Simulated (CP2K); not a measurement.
A self-consistent single point of Hf (P6_3/mmc, 2 atoms in the cell) with CP2K.

Computed with PBE, GPW, DZVP-MOLOPT-SR-GTH basis, GTH-PBE potentials (GTH_POTENTIALS) (CP2K 2026.2).

The change in words: lattice scaled by 0.98. Reference geometry:
```yaml
crystal:
  lattice:
    - [3.15714, 0.00000, 0.00000]
    - [-1.57857, 2.73417, 0.00000]
    - [0.00000, 0.00000, 4.99798]
  atoms:
    - { symbol: Hf, position: [0.33333, 0.66667, 0.25000] }
    - { symbol: Hf, position: [0.66667, 0.33333, 0.75000] }
```

Reference input (self-consistent single point, DFT PBE, GPW, DZVP-MOLOPT-SR-GTH basis, GTH-PBE potentials (GTH_POTENTIALS)): CUTOFF = 500 Ry; REL_CUTOFF = 60 Ry; SMEAR/METHOD = GAUSSIAN; SIGMA = 0.1 eV; KPOINTS/SCHEME = MONKHORST-PACK 8 8 5; GAMMA_CENTERED = T; XC_FUNCTIONAL = PBE; Hf/BASIS_SET = DZVP-MOLOPT-SR-GTH-q12; Hf/POTENTIAL = GTH-PBE-q12; METHOD = GPW; EPS_DEFAULT = 1e-10; NGRIDS = 5. This run's input differs from it in these lines:

```diff
@@ -64,5 +64,5 @@
     &CELL
-      A 3.15714300 0.00000000 0.00000000
-      B -1.57857100 2.73416700 0.00000000
-      C 0.00000000 0.00000000 4.99798500
+      A 3.09400100 0.00000000 0.00000000
+      B -1.54699900 2.67948400 0.00000000
+      C 0.00000000 0.00000000 4.89802500
       PERIODIC XYZ
```

The program printed (abridged):

```
 SCF WAVEFUNCTION OPTIMIZATION

  Step     Update method      Time    Convergence         Total energy    Change
     1 NoMix/Diag. 0.20E+00      -     1.39552694       -99.1376094173 -9.91E+01
     2 Broy./Diag. 0.20E+00      -     0.01014013       -99.1214866500  1.61E-02
     3 Broy./Diag. 0.20E+00      -     0.05239692       -98.6193096188  5.02E-01
     4 Broy./Diag. 0.20E+00      -     0.00130677       -98.4432374399  1.76E-01
     5 Broy./Diag. 0.20E+00      -     0.00213514       -98.4692117455 -2.60E-02
     6 Broy./Diag. 0.20E+00      -     0.00005830       -98.4744597006 -5.25E-03
     7 Broy./Diag. 0.20E+00      -     0.00011735       -98.4757122926 -1.25E-03
     8 Broy./Diag. 0.20E+00      -     0.00000152       -98.4759649376 -2.53E-04
     9 Broy./Diag. 0.20E+00      -     0.00000464       -98.4759024338  6.25E-05
    10 Broy./Diag. 0.20E+00      -     0.00000010       -98.4758938572  8.58E-06
  *** SCF run converged in    10 steps ***

  Overlap energy of the core charge distribution:               0.00000000009416
  Self energy of the core charge distribution:               -145.07732148370874
  Core Hamiltonian energy:                                     31.40327828365967
  Hartree energy:                                              27.48233141653359
  Exchange-correlation energy:                                -12.28396209320185
  Smearing free energy correction:                             -0.00021998053761
  Fermi energy:                                                 0.43989991913633

  Total energy:                                               -98.47589385720539
  Total energy (extrapolated to sigma->0):                    -98.47578386693658

   [... lines left out ...]

 STRESS| Analytical stress tensor [bar]
 STRESS|                        x                   y                   z
 STRESS|      x        1.43215246226E+05  -5.25950065667E-01  -2.62146080391E-08
 STRESS|      y       -5.25950065667E-01   1.43214860711E+05  -2.64605195932E-07
 STRESS|      z       -2.62146080391E-08  -2.64605195932E-07   1.51870003654E+05
 STRESS| 1/3 Trace                                             1.46100036864E+05
```

The run converged in 10 iterations. Against the reference run the free energy rises by 82.0 meV/atom and the pressure goes from 6.39 to 14.61 GPa.

The starting cell has typed, rounded lattice constants, without a prior relaxation at this level. Its lattice was rescaled by a random factor within 2.5 % of one. For this run, on top of that: lattice scaled by 0.98. Values carry the incompleteness of an atom-centred basis. With a pressure of about 15 GPa the cell is away from its equilibrium volume at this level.

Cost on one core of a shared machine: roughly 2 min.
